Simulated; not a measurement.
Functionals compared on OH on the 1x1 (10-10) surface of wurtzite GaN (cut with top plane Ga + N), one in a 2x1 cell, started at the site 'hollow Ga', in the program (plane waves, PAW). The structure was relaxed with PBE; the other rows are single points on it, each with its references at the same level. Cutoff 420 eV (500 eV for r2SCAN). The points keep PBE's geometry, so the relaxation of a polaron and the settling of charge on one site are left out.

Set-up: 34 atoms, 9.3 Å thick at the start under the adsorbate (thin: gaps and levels are the slab's own); mesh 3x4x1; 0.01 eV smearing; dipole correction on; 16 atoms held, the rest relaxed; no symmetry held; spin-polarised, ending with about 1.0 μB a cell; orders that need a larger cell were not tried, no spin-orbit, no U, no dispersion correction. At the end it is bonded to Ga. In PBE it is, or lies within 0.03 eV of, the lowest of the starts that converged. These notes are the PBE run's. r2SCAN: The program's check for a lower electronic state was not made. Adsorption energies are against H2O(g) − ½ H2(g). A negative adsorption energy means that the adsorbate is more stable on the surface than in its reference.

| functional | adsorption energy (eV) | magnetic moment of the cell (μB) | rough cost of the single point |
|---|---|---|---|
| PBE | 0.44 | 1.00 | – |
| RPBE | ? | 1.00 | about 6 core-minutes (a rough figure) |
| r2SCAN | 0.10 | 1.00 | around 9 core-minutes (rough) |

Question: Fill in the missing entries.

Answer: 
- RPBE, adsorption energy (eV): 0.47

The program is a quantum-chemistry and plane-wave code.
